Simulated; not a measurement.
## PbF2, response to strain

Start from PbF$_{2}$ in the fluorite structure (space group Fm-3m, No. 225; a = 5.8987 Å). Axes: x, y, z lie along the cube axes.

Strains are applied to the cell and any free atomic positions relax.

Level of theory: PBEsol (plane waves to 420 eV, PAW, no spin-orbit coupling).

Notes on the quantities. energy relative to the base: free energy F.

```csv
variant,smallest direct gap,energy relative to the base,shortest interatomic distance,band gap
base,4.46 eV,0 meV/atom,2.554 Å,4.31 eV
tensor shear ε_xy = +1.71 %,4.45 eV,___,___,4.30 eV
tensor shear ε_xy = +1.43 %,4.45 eV,+1.0 meV/atom,2.541 Å,4.30 eV
tensor shear ε_xy = +0.29 %,4.46 eV,0.0 meV/atom,2.551 Å,4.31 eV
tensor shear ε_xy = +2.00 %,4.45 eV,+1.9 meV/atom,2.535 Å,4.30 eV
tensor shear ε_xy = +1.14 %,4.46 eV,+0.6 meV/atom,2.543 Å,4.30 eV
tensor shear ε_xy = +0.57 %,4.46 eV,+0.2 meV/atom,2.549 Å,4.31 eV
tensor shear ε_xy = +0.86 %,4.46 eV,+0.4 meV/atom,2.546 Å,4.30 eV
```

Some entries are withheld; estimate them.


- tensor shear ε_xy = +1.71 %, energy relative to the base: +1.4 meV/atom
- tensor shear ε_xy = +1.71 %, shortest interatomic distance: 2.538 Å

With Pb present, leaving out spin-orbit coupling can change the band edges. No phonon test of stability was made.

The program is a quantum-chemistry and plane-wave code.
